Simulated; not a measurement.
Defect: O vacancy in monoclinic HfO2, neutral cell. The step: one O atom jumps into the vacancy from a nearby O site; the atom moves 2.46 Å along (-0.47, -0.09, -0.17) of the unit cell; from a vacant O site with 3 nearest neighbours to a vacant O site with 4 nearest neighbours; the moving atom starts with neighbours Hf at 2.14, Hf at 2.18, Hf at 2.19, Hf at 2.31; O at 2.57, O at 2.66, O at 2.69, O at 2.73 Å and ends with Hf at 2.03, Hf at 2.08, Hf at 2.14; O at 2.58 Å. A PBE band (plane-wave PAW, the Γ point alone, 96 host sites, 80 SCF runs with any check of the saddle's order, static, no finite-size correction) gives a forward barrier of 2.18 eV. The program found a first-order saddle point. The charge state is imposed; whether it is stable for some Fermi level was not computed. Forms of the defect that were not tried may lie lower. The start lies 0.15 eV above the end of the step (PBE, the Γ point alone).

Single points at the band's start and saddle point can refine it. Rough cost of one point, in units of the band's mean SCF on the same machine:

```
Level                                             Cost of one point
------------------------------------------------  -----------------
PBE, a 2×2×2 k-point mesh shifted by half a step           about 10
r2SCAN at 500 eV, the Γ point alone                         about 2
```

Task: Which of these move the barrier by more than 0.1 eV, and how far does each move it?

Result: PBE, a 2×2×2 k-point mesh shifted by half a step: +0.07 eV; r2SCAN at 500 eV, the Γ point alone: +0.22 eV. Each functional is compared with PBE at the same k-points.

The program is a first-principles code.
